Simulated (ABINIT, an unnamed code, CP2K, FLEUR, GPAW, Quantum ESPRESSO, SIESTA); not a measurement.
GeSe (Pnma, 8 atoms in the cell) computed with different codes at matched settings

Self-consistent single point.

```
CELL_PARAMETERS angstrom
     11.45414     0.00000     0.00000
      0.00000     3.85385     0.00000
      0.00000     0.00000     4.74645
ATOMIC_POSITIONS crystal
  Ge 0.12910 0.25000 0.11900
  Ge 0.87090 0.75000 0.88100
  Ge 0.37090 0.75000 0.61900
  Ge 0.62910 0.25000 0.38100
  Se 0.84928 0.25000 0.51547
  Se 0.15072 0.75000 0.48453
  Se 0.65072 0.75000 0.01547
  Se 0.34928 0.25000 0.98453
```

All programs got the same cell, k-point mesh and kind of occupations (some realise fixed ones as a very narrow smearing) (in the unnamed code's words: kpoints.mp_grid.grid = 1 3 3; scf.occupations.method = fixed); potentials, basis and cutoffs are each program's usual ones.

| code | model | pressure (GPa) | largest force (eV/Å) | gap on the mesh (eV) | k-points | cutoff |
|---|---|---|---|---|---|---|
| CP2K | PBE, GPW, DZVP-MOLOPT-SR-GTH basis, GTH-PBE potentials (GTH_POTENTIALS) | 0.20 | 0.205 | 0.950 | 5 | grid 400 Ry |
| FLEUR | PBE, all-electron FLAPW (FLEUR), scalar-relativistic valence | – | – | 0.966 | 4 | Kmax 4.4 1/bohr |
| Quantum ESPRESSO | PBE, PSlibrary ultrasoft (PBE) pseudopotentials | -0.18 | 0.242 | 0.929 | 4 | 30 Ry |
| SIESTA | GGA PBE, numerical atomic orbitals DZP, PseudoDojo PBE standard norm-conserving potentials (rewritten from UPF to PSML) | 2.18 | 0.479 | 1.014 | 5 | grid 300 Ry |
| ABINIT | PBE, PAW (JTH v2.0 PBE PAW) | -0.57 | 0.263 | 0.934 | 4 | 21 Ha |
| GPAW | PBE, GPAW PAW datasets PBE (gpaw-data 1.0.1) | -0.34 | 0.263 | 0.929 | 4 | 550 eV |
| unnamed code | PBE, PAW files | -0.30 | 0.275 | 0.941 | 4 | 420 eV |

Size of the force on each atom (eV/Å):

```json
[
 {"code": "CP2K", "Ge1": "0.205", "Ge2": "0.205", "Ge3": "0.205", "Ge4": "0.205", "Se5": "0.156", "Se6": "0.156", "Se7": "0.156", "Se8": "0.156"},
 {"code": "Quantum ESPRESSO", "Ge1": "0.242", "Ge2": "0.242", "Ge3": "0.242", "Ge4": "0.242", "Se5": "0.170", "Se6": "0.170", "Se7": "0.170", "Se8": "0.170"},
 {"code": "SIESTA", "Ge1": "0.467", "Ge2": "0.467", "Ge3": "0.467", "Ge4": "0.467", "Se5": "0.479", "Se6": "0.479", "Se7": "0.479", "Se8": "0.479"},
 {"code": "ABINIT", "Ge1": "0.263", "Ge2": "0.263", "Ge3": "0.263", "Ge4": "0.263", "Se5": "0.190", "Se6": "0.190", "Se7": "0.190", "Se8": "0.190"},
 {"code": "GPAW", "Ge1": "0.263", "Ge2": "0.263", "Ge3": "0.263", "Ge4": "0.263", "Se5": "0.193", "Se6": "0.193", "Se7": "0.193", "Se8": "0.193"},
 {"code": "unnamed code", "Ge1": "0.275", "Ge2": "0.275", "Ge3": "0.275", "Ge4": "0.275", "Se5": "0.199", "Se6": "0.199", "Se7": "0.199", "Se8": "0.199"}
]
```

A dash marks a value that a program does not give, or that is left out as unsure.

Gaps are read on the mesh. Another mesh or the band path gives a smaller gap, so these values are not converged in the mesh.

The spread over the programs that give each value: pressure within 2.75 GPa; largest force within 0.274 eV/Å; gap on the mesh within 0.085 eV.

The starting cell comes from a database of computed structures (which also holds hypothetical and non-ambient phases and stackings), without a prior relaxation at this level. Its lattice was rescaled by a random factor within 2.5 % of one.

Question: Why do the programs differ, and what cannot be compared?

Answer: Differences of this kind can come from the potentials, where these differ, and from what each basis and cutoff leave unconverged. The valence holds different numbers of electrons (CP2K 40, FLEUR 120, Quantum ESPRESSO 40, SIESTA 120, ABINIT 80, GPAW 40, the unnamed code 120). The zero of total energies and Fermi levels follows the potentials and each program's conventions, so they are not compared here. CP2K and SIESTA use small atom-centred bases, whose incompleteness enters pressures, forces and empty levels differently from a plane-wave cutoff. FLEUR treats all electrons, but the usual bases taken here (sphere radii, linearisation, local orbitals, empty states) were not tested for convergence, so the values are no reference for the others. The unnamed code's pressure is given at a fixed set of plane waves, as the other plane-wave codes print theirs. The pressure of SIESTA (cutoff grid 300 Ry) stands apart; its basis, cutoff or potentials may be behind it, which these runs do not show. The programs reduce the same mesh by symmetry to different extents, which changes the work and not the result.

Left out of this page: Elk (unsound by tests on forces, stress, charge or solver warnings).

Keys are those of the unnamed code.
